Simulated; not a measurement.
Cell and atoms of amorphous Ga$_{24}$O$_{36}$H$_{2}$: The frame is taken from the quench, at a set temperature of 300 K (mean kinetic temperature of the stretch 382 K), run with the CHGNet potential and a short-range wall. O atoms were pushed apart under 1.9 Å during the dynamics, to hinder bonds among them. The volume is set by the preparation, not predicted. It is a model cell: composition and starting density were chosen by hand, and all elements were melted together. Formal charges leave 2 electrons over. The stretch lasted under a few ps.

```
Ga12HO18
1.0
    9.11407     0.00000     0.00000
    0.00000     9.11407     0.00000
    0.00000     0.00000     9.11407
Ga O H
24 36 2
Direct
  0.78994   0.43406   0.56798
  0.73021   0.92697   0.96694
  0.00312   0.28386   0.07302
  0.71342   0.13789   0.29617
  0.67879   0.54788   0.02636
  0.97205   0.97836   0.20800
  0.26973   0.12750   0.56396
  0.74788   0.24157   0.85039
  0.20771   0.75618   0.65808
  0.03833   0.68004   0.03243
  0.37876   0.79248   0.96458
  0.51245   0.41651   0.31722
  0.43250   0.50706   0.75788
  0.56229   0.22341   0.57992
  0.16832   0.47413   0.46919
  0.90202   0.69001   0.39025
  0.28749   0.44687   0.09217
  0.06566   0.33534   0.71062
  0.25063   0.79834   0.29690
  0.61186   0.78646   0.23813
  0.89454   0.69958   0.75831
  0.33324   0.08813   0.18416
  0.12415   0.01261   0.86647
  0.73992   0.88283   0.56624
  0.38245   0.71962   0.76216
  0.81705   0.24163   0.66356
  0.63167   0.57168   0.21225
  0.11697   0.26979   0.52949
  0.40661   0.19185   0.44172
  0.46622   0.45925   0.95771
  0.72918   0.82453   0.76062
  0.20860   0.68672   0.45514
  0.29559   0.96833   0.98427
  0.93758   0.79209   0.56306
  0.06891   0.47777   0.07740
  0.94966   0.50391   0.43288
  0.18143   0.97724   0.67613
  0.40711   0.16118   0.72461
  0.91945   0.49869   0.72769
  0.00325   0.76801   0.22789
  0.25542   0.69029   0.10111
  0.61501   0.10650   0.92262
  0.43201   0.89627   0.27134
  0.22861   0.25811   0.11013
  0.22173   0.49246   0.67585
  0.77827   0.36659   0.00032
  0.68226   0.06057   0.49104
  0.69715   0.73507   0.42583
  0.32294   0.46416   0.29851
  0.08597   0.75950   0.83840
  0.05509   0.22280   0.87337
  0.58143   0.77672   0.01614
  0.67348   0.33005   0.40516
  0.53414   0.20460   0.18142
  0.84421   0.66463   0.96144
  0.74807   0.95628   0.19563
  0.17410   0.98636   0.26418
  0.57398   0.42721   0.64132
  0.94153   0.98752   0.98504
  0.92528   0.18064   0.24078
  0.55278   0.17313   0.06953
  0.45539   0.11538   0.80825
```

All values below come from PBE, scalar-relativistic without spin-orbit coupling (plane waves to 420 eV, PAW). Sampling: the zone centre alone; Fermi-Dirac width 0.02 eV; no spin polarisation.

Task: What static pressure (without the ions' kinetic part) does the frame have on this sampling and cutoff?

Result: 0.08 GPa

Task: What forces act on the atoms?

Result: 
```json
[
 {"atom": "Ga1", "Fx": "0.66", "Fy": "-0.74", "Fz": "-0.11"},
 {"atom": "Ga2", "Fx": "-0.11", "Fy": "-0.11", "Fz": "-1.08"},
 {"atom": "Ga3", "Fx": "0.13", "Fy": "0.80", "Fz": "0.32"},
 {"atom": "Ga4", "Fx": "0.09", "Fy": "1.07", "Fz": "0.09"},
 {"atom": "Ga5", "Fx": "0.47", "Fy": "-0.58", "Fz": "-2.10"},
 {"atom": "Ga6", "Fx": "0.14", "Fy": "0.47", "Fz": "-1.39"},
 {"atom": "Ga7", "Fx": "-1.30", "Fy": "-0.40", "Fz": "0.50"},
 {"atom": "Ga8", "Fx": "0.06", "Fy": "0.18", "Fz": "0.33"},
 {"atom": "Ga9", "Fx": "-0.40", "Fy": "0.20", "Fz": "0.28"},
 {"atom": "Ga10", "Fx": "0.50", "Fy": "-1.25", "Fz": "0.62"},
 {"atom": "Ga11", "Fx": "0.75", "Fy": "-1.11", "Fz": "-0.54"},
 {"atom": "Ga12", "Fx": "1.30", "Fy": "-0.28", "Fz": "-0.70"},
 {"atom": "Ga13", "Fx": "-1.71", "Fy": "0.92", "Fz": "0.54"},
 {"atom": "Ga14", "Fx": "0.23", "Fy": "-1.11", "Fz": "-0.66"},
 {"atom": "Ga15", "Fx": "0.08", "Fy": "-0.20", "Fz": "-1.16"},
 {"atom": "Ga16", "Fx": "0.09", "Fy": "0.07", "Fz": "-0.32"},
 {"atom": "Ga17", "Fx": "-0.63", "Fy": "1.37", "Fz": "-0.42"},
 {"atom": "Ga18", "Fx": "-1.11", "Fy": "1.78", "Fz": "1.06"},
 {"atom": "Ga19", "Fx": "0.31", "Fy": "-0.11", "Fz": "-1.68"},
 {"atom": "Ga20", "Fx": "-1.08", "Fy": "0.50", "Fz": "0.34"},
 {"atom": "Ga21", "Fx": "0.52", "Fy": "-0.01", "Fz": "0.29"},
 {"atom": "Ga22", "Fx": "0.43", "Fy": "0.51", "Fz": "-0.51"},
 {"atom": "Ga23", "Fx": "-0.69", "Fy": "0.01", "Fz": "1.40"},
 {"atom": "Ga24", "Fx": "-0.01", "Fy": "0.47", "Fz": "0.27"},
 {"atom": "O25", "Fx": "0.79", "Fy": "-0.31", "Fz": "0.60"},
 {"atom": "O26", "Fx": "-0.51", "Fy": "0.26", "Fz": "0.16"},
 {"atom": "O27", "Fx": "-1.08", "Fy": "-0.23", "Fz": "1.95"},
 {"atom": "O28", "Fx": "0.51", "Fy": "-0.51", "Fz": "-0.47"},
 {"atom": "O29", "Fx": "0.42", "Fy": "0.28", "Fz": "-0.74"},
 {"atom": "O30", "Fx": "-0.42", "Fy": "0.68", "Fz": "-0.03"},
 {"atom": "O31", "Fx": "-0.28", "Fy": "1.02", "Fz": "0.03"},
 {"atom": "O32", "Fx": "0.06", "Fy": "0.17", "Fz": "1.54"},
 {"atom": "O33", "Fx": "-0.66", "Fy": "2.13", "Fz": "-0.05"},
 {"atom": "O34", "Fx": "0.19", "Fy": "0.71", "Fz": "0.46"},
 {"atom": "O35", "Fx": "0.87", "Fy": "0.53", "Fz": "-0.19"},
 {"atom": "O36", "Fx": "0.29", "Fy": "-1.19", "Fz": "-0.02"},
 {"atom": "O37", "Fx": "0.23", "Fy": "-0.67", "Fz": "-1.48"},
 {"atom": "O38", "Fx": "0.86", "Fy": "1.26", "Fz": "-0.96"},
 {"atom": "O39", "Fx": "-0.51", "Fy": "-0.42", "Fz": "-0.81"},
 {"atom": "O40", "Fx": "-0.68", "Fy": "0.04", "Fz": "0.21"},
 {"atom": "O41", "Fx": "0.30", "Fy": "-0.24", "Fz": "-0.16"},
 {"atom": "O42", "Fx": "0.82", "Fy": "-0.98", "Fz": "-0.01"},
 {"atom": "O43", "Fx": "0.84", "Fy": "-0.57", "Fz": "0.02"},
 {"atom": "O44", "Fx": "-0.08", "Fy": "-2.42", "Fz": "0.23"},
 {"atom": "O45", "Fx": "0.79", "Fy": "-0.23", "Fz": "0.29"},
 {"atom": "O46", "Fx": "0.53", "Fy": "-0.40", "Fz": "0.35"},
 {"atom": "O47", "Fx": "-0.36", "Fy": "-0.39", "Fz": "-0.04"},
 {"atom": "O48", "Fx": "-0.04", "Fy": "0.24", "Fz": "-0.28"},
 {"atom": "O49", "Fx": "-0.30", "Fy": "0.49", "Fz": "1.09"},
 {"atom": "O50", "Fx": "-0.17", "Fy": "0.21", "Fz": "-0.36"},
 {"atom": "O51", "Fx": "0.13", "Fy": "-0.91", "Fz": "0.12"},
 {"atom": "O52", "Fx": "-0.14", "Fy": "0.23", "Fz": "0.46"},
 {"atom": "O53", "Fx": "0.24", "Fy": "0.03", "Fz": "0.08"},
 {"atom": "O54", "Fx": "-0.27", "Fy": "-0.88", "Fz": "-0.89"},
 {"atom": "O55", "Fx": "-0.66", "Fy": "0.44", "Fz": "0.99"},
 {"atom": "O56", "Fx": "-0.30", "Fy": "-1.08", "Fz": "-0.07"},
 {"atom": "O57", "Fx": "-0.91", "Fy": "0.35", "Fz": "0.94"},
 {"atom": "O58", "Fx": "0.53", "Fy": "0.26", "Fz": "-0.03"},
 {"atom": "O59", "Fx": "0.28", "Fy": "-0.38", "Fz": "0.40"},
 {"atom": "O60", "Fx": "-0.70", "Fy": "-0.18", "Fz": "-0.23"},
 {"atom": "H61", "Fx": "0.57", "Fy": "0.72", "Fz": "0.73"},
 {"atom": "H62", "Fx": "0.11", "Fy": "-0.50", "Fz": "0.79"}
]
```
(forces in eV/Å)
